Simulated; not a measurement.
Relaxation of cell and atoms of CoPt (P4/mmm, 2 atoms in the cell) at several settings

```yaml
crystal:
  lattice:
    - [2.67116, 0.00000, 0.00000]
    - [0.00000, 2.67116, 0.00000]
    - [0.00000, 0.00000, 3.71591]
  atoms:
    - { symbol: Co, position: [0.00000, 0.00000, 0.00000], spin: 3.0 }
    - { symbol: Pt, position: [0.50000, 0.50000, 0.50000], spin: 1.0 }
```
(The spins are starting values, not results.)

Base: PBE run with an electronic-structure code. Its settings: basis.ecutwfc = 420 eV; kpoints.mp_grid.grid = 8 8 6; hamiltonian.xc = pbe; hamiltonian.pseudopotentials = {kind: paw}, with the files named one by one; magnetization.spin_polarized = true; scf.occupations.method = methfessel_paxton; scf.occupations.width = 0.1 eV. Starting volume 13.26 Å³ per atom.

Each line gives the change from the base single point and the result:

- relax: default → cell and atoms: pressure 0.01 GPa; final cell a = 2.6962 Å, b = 2.6962 Å, c = 3.7234 Å, α = 90.00°, β = 90.00°, γ = 90.00°; final volume per atom 13.53 Å³; relaxation steps 5; free energy against the base single point -4.4 meV/atom.
- hamiltonian.xc: pbe → lda; hamiltonian.pseudopotentials: {kind: paw}, with the files named one by one → {kind: paw} (the program's default PAW files); relax: default → cell and atoms [DFT, LDA (PW92), plane waves, default PAW files made with PBE]: pressure 0.00 GPa; final cell a = b = 2.6403 Å, c = 3.6150 Å, α = β = γ = 90.00°; final volume per atom 12.60 Å³; relaxation steps 8.

The starting cell comes from a database of computed structures (which also holds hypothetical and non-ambient phases and stackings), without a prior relaxation at this level. Its lattice was rescaled by a random factor within 2.5 % of one. The magnetic order is the one reached from the typed start; others were not searched systematically. The program's pressure includes its estimate of the finite-basis (Pulay) stress.

Left out of this page: 1 run of the series failed or unconverged.

Keys are those of the program.
